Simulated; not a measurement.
## Sr–O bond length (Å) in related cells

A. SrO (rock salt, Fm-3m)
B. SrTiO3 (cubic perovskite, Pm-3m)

Plane-wave PAW calculations with the program, its default PAW set. Each column's cells are at rest at that level. No structure search was made; lower ones may exist. Atoms count as bonded under 1.18 times the sum of their covalent radii (1.35 for H and a metal); two metal atoms count in their first shell alone, and not where both have two or more other neighbours. Mean, with the range where bonds differ.

| system | PBE | r2SCAN (own geometry) |
|---|---|---|
| A | 2.597 | 2.580 |
| B | 2.783 | 2.763 |

With PBE the value of B exceeds that of A by 0.186 Å. With r2SCAN (own geometry) the value of B exceeds that of A by 0.183 Å.
